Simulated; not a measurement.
## AlN under a change: uniaxial strain ε_xx = +0.60 %

Start from AlN in the wurtzite structure (space group P6_3mc, No. 186; a = 3.130 Å, c = 5.018 Å). Axes: x lies along a and z along c of the hexagonal cell.

The change: the cell is stretched by 0.60 % along x with no lateral relaxation, atoms relaxed at fixed cell.

Method: PBE, spin-orbit coupling left out. Γ-centred 12×12×7 mesh, Fermi–Dirac width 0.05 eV.

The volume per atom rises by 0.06 Å³, from 10.65 Å³ to 10.71 Å³ and the space group goes from P6_3mc (No. 186) to Cmc2_1 (No. 36). The shortest interatomic distance increases by 0.0030 Å (1.902 Å → 1.906 Å) and the energy rises by 0.4 meV/atom. The band gap drops by 0.066 eV, from 4.03 eV to 3.97 eV and the gap character remains direct at Γ. The electron mass comes out as 0.29 mₑ along x, 0.29 mₑ along y, 0.28 mₑ along z (at Γ) and the valence-band top at Γ (three highest levels, from the VBM) becomes 0.00, -0.21, -0.24 eV (base: 0.00, -0.20, -0.20 eV). The stress (xx, yy, zz, yz, xz, xy; compression positive) is (-2.20, -0.75, -0.57, 0.00, 0.00, 0.00) GPa.

Cost of the whole job for the changed cell (relaxation, final SCF and bands): about 40 core-seconds (a rough figure).

Masses are band curvatures over ±0.01 Å⁻¹ around the edge. Whether these cells are dynamically stable was not tested. Labels are those of the standard path for the cell's own space group.
